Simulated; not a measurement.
Functionals compared on a constructed model of the (000-1) surface of wurtzite GaN (in the relaxation 3 N–Si bonds formed), N-terminated, 2x2 Si adatom at T4 (bottom of the slab: 3 H on 4 bottom sites), in the program (plane waves, PAW). The structure was relaxed with PBE; the other rows are single points on it. Cutoff 420 eV (500 eV for r2SCAN).

Slab: 44 atoms, 14.5 Å thick at the start with caps and adatoms; k 4x4x1, smearing 0.025 eV, dipole-corrected; 8 atoms held, the rest relaxed; start symmetry kept, larger cells not searched; spin-polarised, ending with about 1.0 μB a cell; orders that need a larger cell were not tried, no spin-orbit, no U. In PBE it lies 0.20 eV a 1x1 cell over the lowest computed structure of the same composition (2x2 Si adatom at H3). These notes are the PBE run's. r2SCAN: The program's check for a lower electronic state was not made.

```
functional  gap of the slab on its k-mesh (eV)  highest filled level below the top vacuum level (eV)  magnetic moment of the cell (μB)  rough cost of the single point
----------  ----------------------------------  ----------------------------------------------------  --------------------------------  ------------------------------
PBE                                       0.62                                                  5.42                              1.00                               –
r2SCAN                              (withheld)                                            (withheld)                              1.00         roughly 16 core-minutes
```

Task: Complete the blanks.

Result: 
- r2SCAN, gap of the slab on its k-mesh (eV): 1.04
- r2SCAN, highest filled level below the top vacuum level (eV): 5.59

The program is a first-principles code.
